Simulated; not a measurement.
The parent structure is ZnF₂ in the rutile structure (space group P4_2/mnm, No. 136; a = 4.801 Å, c = 3.175 Å).

Structures relaxed with PBE (plane waves to 420 eV, PAW, no spin-orbit coupling).

Base:

Simulated powder pattern, Cu Kα1, λ = 1.54056 Å (kinematic, ideal powder, no thermal factors, no anomalous dispersion; the 14 strongest lines at most, above 2 %, up to 2θ = 90°):

```json
[
 {"2θ (°)": "26.23", "I/Imax (%)": "100", "hkl": "(110)"},
 {"2θ (°)": "33.82", "I/Imax (%)": "60", "hkl": "(101)"},
 {"2θ (°)": "37.43", "I/Imax (%)": "11", "hkl": "(200)"},
 {"2θ (°)": "38.80", "I/Imax (%)": "14", "hkl": "(111)"},
 {"2θ (°)": "51.33", "I/Imax (%)": "68", "hkl": "(211)"},
 {"2θ (°)": "53.97", "I/Imax (%)": "19", "hkl": "(220)"},
 {"2θ (°)": "58.06", "I/Imax (%)": "9.9", "hkl": "(002)"},
 {"2θ (°)": "60.97", "I/Imax (%)": "12", "hkl": "(310)"},
 {"2θ (°)": "64.78", "I/Imax (%)": "14", "hkl": "(112)"},
 {"2θ (°)": "65.23", "I/Imax (%)": "24", "hkl": "(301)"},
 {"2θ (°)": "77.70", "I/Imax (%)": "7.4", "hkl": "(321)"},
 {"2θ (°)": "83.27", "I/Imax (%)": "9.3", "hkl": "(222)"},
 {"2θ (°)": "89.18", "I/Imax (%)": "7.9", "hkl": "(312)"},
 {"2θ (°)": "89.59", "I/Imax (%)": "9.4", "hkl": "(411)"}
]
```

One thing is altered: every lattice vector is stretched by 1.20 %, atoms relaxed at fixed cell.

Question: How do the reflections move or split?

Answer: 
Simulated powder pattern, Cu Kα1, λ = 1.54056 Å (kinematic, ideal powder, no thermal factors, no anomalous dispersion; the 14 strongest lines at most, above 2 %, up to 2θ = 90°):

| 2θ (°) | I/Imax (%) | hkl |
|---|---|---|
| 25.91 | 100 | (110) |
| 33.41 | 59 | (101) |
| 36.97 | 12 | (200) |
| 38.32 | 14 | (111) |
| 50.67 | 69 | (211) |
| 53.28 | 19 | (220) |
| 57.30 | 10.0 | (002) |
| 60.18 | 11 | (310) |
| 63.92 | 14 | (112) |
| 64.36 | 24 | (301) |
| 76.61 | 7.4 | (321) |
| 82.06 | 9.2 | (222) |
| 87.85 | 7.7 | (312) |
| 88.25 | 9.5 | (411) |

The indices refer to the base's conventional cell; one index is shown for lines that coincide.

The cells carry an imposed strain or load. No phonon test of stability was made.

The program is a code for electronic structure.
